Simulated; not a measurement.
Here is the system:

Host crystal: rutile TiO2, with a band gap (PBE, scalar-relativistic without spin-orbit coupling).

End structure of Ni on the 1x1 (110) surface of rutile TiO2 (cut with top plane O), one in a 2x1 cell, started at the site 'over Ti at depth 1.1 Å':

```xyz
49
Lattice="5.9276 0.0000 0.0000 0.0000 6.5669 0.0000 0.0000 0.0000 31.5000" Properties=species:S:1:pos:R:3 pbc="T T T"
O      0.0000     0.0000     9.4086
O      2.9638     0.0000     9.4086
O      1.4819     4.5210    10.6043
O      4.4457     4.5210    10.6043
O      1.4819     2.0459    10.6043
O      4.4457     2.0459    10.6043
Ti     0.0000     3.2834    10.9718
Ti     2.9638     3.2834    10.9718
Ti     1.4819     0.0000    10.4724
Ti     4.4457     0.0000    10.4724
O      0.0000     0.0000    11.9874
O      2.9638     0.0000    11.9874
O      0.0000     3.2834    12.7686
O      2.9638     3.2834    12.7686
O      1.4819     1.2866    14.0409
O      4.4457     1.2866    14.0409
O      1.4819     5.2803    14.0409
O      4.4457     5.2803    14.0409
Ti     0.0000     0.0000    13.8008
Ti     2.9638     0.0000    13.8008
Ti     1.4819     3.2834    14.2264
Ti     4.4457     3.2834    14.2264
O      0.0000     3.2834    15.3565
O      2.9638     3.2834    15.3565
O     -0.0019     0.0000    16.1320
O      2.9657     0.0000    16.1320
O      1.4819     4.5683    17.4520
O      4.4457     4.5657    17.4586
O      1.4819     1.9986    17.4520
O      4.4457     2.0011    17.4586
Ti    -0.0011     3.2834    17.6881
Ti     2.9649     3.2834    17.6881
Ti     1.4819     0.0000    17.2639
Ti     4.4457     0.0000    17.2643
O      0.0002     0.0000    18.7122
O      2.9636     0.0000    18.7122
O      0.0050     3.2834    19.5233
O      2.9588     3.2834    19.5233
O      1.4819     1.2408    20.8827
O      4.4457     1.2289    20.8801
O      1.4819     5.3261    20.8827
O      4.4457     5.3380    20.8801
Ti    -0.0056     0.0000    20.5129
Ti     2.9694     0.0000    20.5129
Ti     1.4819     3.2834    20.8839
Ti     4.4457     3.2834    21.0647
O     -0.0811     3.2834    22.2210
O      3.0449     3.2834    22.2210
Ni     1.4819     3.2834    23.1393
```

Model: 49-atom slab, 12.7 Å thick at the start under the adsorbate, 4x3x1 mesh, Fermi-Dirac 0.01 eV, dipole correction, 24 atoms held, the rest relaxed; start symmetry kept, larger cells not searched; spin-polarised, no spin-orbit, no U, no dispersion correction. Its gap by band count is narrow, 0.08 eV on this mesh, and the smearing reaches across it. The starting moment vanished. At the end it is bonded to 2 O + Ti. In PBE it is, or lies within 0.03 eV of, the lowest of the starts that converged.

A negative adsorption energy means that the adsorbate is more stable on the surface than in its reference.

**Question.** Estimate the change of the step from the bottom to the top vacuum level, against the clean slab that PBE run with an electronic-structure code returns for this input.

**Answer.** -1.32 eV

**Question.** Give the adsorption energy against an atom of fcc Ni, ferromagnetic at the level PBE.

**Answer.** 224 kJ/mol
